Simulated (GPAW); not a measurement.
**Short convergence ladders for Sc (P-3m1, 2 atoms in the cell)**

```
CELL_PARAMETERS angstrom
      1.65996    -2.87514     0.00000
      1.65996     2.87514     0.00000
      0.00000     0.00000     5.28581
ATOMIC_POSITIONS crystal
  Sc 0.33333 0.66667 0.25946
  Sc 0.66667 0.33333 0.75000
```

Base method: PBE, GPAW PAW datasets PBE (gpaw-data 1.0.1) (plane waves; GPAW).

Base settings: mode = pw; ecut = 850 eV; xc = PBE; kpts = 5 5 3; mesh shift (steps) = 0 0 0; occupations.name = fermi-dirac; occupations.width = 0.1 eV; nbands = -10; convergence.forces = 0.001 eV/Å; symmetry.symmorphic = false.

The count of work is k-points × plane waves × bands × iterations; it is no time. Core times come from one kind of shared machine, to one figure; runs under 30 s give none.

**The k-point mesh at a smearing width of 0.02 eV**

In this ladder: occupations.width = 0.02 eV.

Only quantities that move along the ladder and can be compared are tabulated.

| kpts | free energy less the last step's (meV/atom) | pressure (GPa) | largest difference of a force vector from the last step's (eV/Å) | count of work / last | core time / last (rough) |
|---|---|---|---|---|---|
| 4 4 2 | -12.42 | -0.86 | 0.014 | 0.13 | – |
| 6 6 3 | 5.89 | -1.42 | 0.010 | 0.23 | 0.3 |
| 9 9 5 | -1.01 | -1.21 | 0.002 | 0.65 | 0.5 |
| 10 10 6 | 0.00 | -1.26 | 0.000 | 1.0 | 1 |

Coarsest kpts that holds the pressure within 0.1 GPa of the last step, with all finer ones: 9 9 5; the step before is off by 0.16 GPa.

Coarsest kpts that holds the forces within 0.005 eV/Å of the last step, with all finer ones: 9 9 5; the step before is off by 0.010 eV/Å.

Coarsest kpts that holds the free energy within 5 meV/atom of the last step, with all finer ones: 9 9 5; the step before is off by 5.9 meV/atom.

**The mesh under tetrahedron occupations**

In this ladder: occupations.name = improved-tetrahedron-method; occupations.width = default.

Only quantities that move along the ladder and can be compared are tabulated.

| kpts | free energy less the last step's (meV/atom) | pressure (GPa) | largest difference of a force vector from the last step's (eV/Å) | count of work / last | core time / last (rough) |
|---|---|---|---|---|---|
| 5 5 3 | 15.10 | -0.94 | 0.011 | 0.069 | 0.10 |
| 7 7 4 | -4.52 | -1.29 | 0.018 | 0.16 | 0.2 |
| 11 11 6 | 0.11 | -1.26 | 0.003 | 0.50 | 0.5 |
| 14 14 8 | 0.00 | -1.26 | 0.000 | 1.0 | 1 |

Coarsest kpts that holds the pressure within 0.1 GPa of the last step, with all finer ones: 7 7 4, at 0.16 of the last step's count of work and about 0.2 of the last step's time; the step before is off by 0.32 GPa.

Coarsest kpts that holds the free energy within 5 meV/atom of the last step, with all finer ones: 7 7 4, at 0.16 of the last step's count of work and about 0.2 of the last step's time; the step before is off by 15 meV/atom.

Coarsest kpts that holds the forces within 0.01 eV/Å of the last step, with all finer ones: 11 11 6; the step before is off by 0.018 eV/Å.

On the base run: the starting cell has typed, rounded lattice constants, without a prior relaxation at this level. Its lattice was rescaled by up to half a per cent. One atom was moved a little off its site on purpose. Without a gap this mesh is coarse (it stands for a supercell whose shortest vector is 16 Å).
